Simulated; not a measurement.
Take ZnS in the wurtzite structure (space group P6_3mc, No. 186; a = 3.845 Å, c = 6.306 Å) as the base. Axes: x lies along a and z along c of the hexagonal cell.

Computed with PBE (plane waves to 420 eV, PAW, no spin-orbit coupling).

Before the change:

| Item | Value |
|---|---|
| Band gap | 2.08 eV |
| Gap character | direct at Γ |
| Electron mass | 0.16 mₑ along c, 0.18 mₑ across (at Γ) |

Perturbation: uniaxial strain ε_xx = −0.94 %, all other strain components held at zero; the atoms relax in the strained cell.

### Question
How does this affect the band gap?

### Answer
The band gap is nearly the same (2.08 eV against 2.09 eV).

### Question
How does this affect the hole mass?

### Answer
The hole mass amounts to 0.17 mₑ along x, 1.6 mₑ across (at Γ).

### Question
What does the calculation give for the gap character after the change?

### Answer
The gap character is still direct at Γ.

### Question
Estimate the effect on the electron mass.

### Answer
The electron mass changes from 0.16 mₑ along c, 0.18 mₑ across (at Γ) to 0.16 mₑ along z, 0.18 mₑ across (at Γ).

Masses are band curvatures over ±0.01 Å⁻¹ around the edge. No phonon test of stability was made. Labels are those of the standard path for the cell's own space group.

The program is a quantum-chemistry and plane-wave code.
